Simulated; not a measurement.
The parent structure is a 16-atom supercell of InCuS2 in the chalcopyrite structure (space group I-42d, No. 122) at its relaxed geometry.

```
InCuS2
1.0
   -5.48323     5.48323     0.00000
    2.74161     2.74161     5.52189
    2.74161     2.74161    -5.52189
Cu In S
4 4 8
Direct
  0.25000   0.50000   0.00000
  0.75000   0.00000   0.50000
  0.00000   0.00000   0.00000
  0.50000   0.50000   0.50000
  0.75000   0.50000   0.00000
  0.25000   0.00000   0.50000
  0.00000   0.50000   0.50000
  0.50000   0.00000   0.00000
  0.98354   0.10854   0.35854
  0.48354   0.60854   0.85854
  0.01646   0.64146   0.89146
  0.51646   0.14146   0.39146
  0.73354   0.64146   0.39146
  0.23354   0.14146   0.89146
  0.26646   0.60854   0.35854
  0.76646   0.10854   0.85854
```

Level of theory: PBEsol (PAW; 420 eV plane waves; scalar-relativistic without spin-orbit coupling).

Base values:

The pressure is 0.0 GPa and the mean distance from the defect site to its nearest host atoms is 2.49 Å.

The change: one In atom is replaced by B, atoms relaxed at fixed cell, starting from a slightly rattled geometry.

Estimate the effect on the pressure.

The pressure goes from zero to -4.9 GPa.

Predict the new largest displacement of a host atom from its site in the perfect cell.

The largest displacement of a host atom from its site in the perfect cell is 0.66 Å.

Predict the new mean distance from the defect site to its nearest host atoms.

The mean distance from the defect site to its nearest host atoms drops by 0.48 Å, from 2.49 Å to 2.01 Å.

The cell is small, so the values are those of an ordered compound at a high defect concentration; dilute-limit values will differ. All final runs are without spin polarisation. The defect cell is not spin-polarised.
